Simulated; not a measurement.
Start from SiC in the wurtzite structure (space group P6_3mc, No. 186; a = 3.076 Å, c = 5.048 Å).

It is then changed as follows: full substitution Si → Mn; the structure is relaxed again.

Levels (PAW, earlier PAW set): PBEsol (420 eV, no spin-orbit coupling); r2SCAN (500 eV, no SOC).

The geometry is relaxed with PBEsol.

```
Property                           Result
--------------------------  -------------
PBEsol pressure                   0.0 GPa
PBEsol largest site moment        1.03 μB
PBEsol magnetic state       ferromagnetic
```

Question: How does going to r2SCAN change the pressure, largest site moment and magnetic state?

Answer: The pressure goes from zero to 12.0 GPa; the largest site moment increases by 0.534 μB (1.03 μB → 1.57 μB); the magnetic state is still ferromagnetic.

The magnetic state is the one reached from the starting moments; the real material's order can differ, and small cells can't hold many antiferromagnetic ones. Single points use the geometry relaxed with PBEsol. Their cutoffs differ, which shifts pressures a little. Stability against distortions was not tested. As relaxed here, MnC is a hypothetical phase, not in the database extracts checked. MnC (to P6_3/mmc) changed shape or symmetry markedly on relaxing and may have left the parent's structure type.
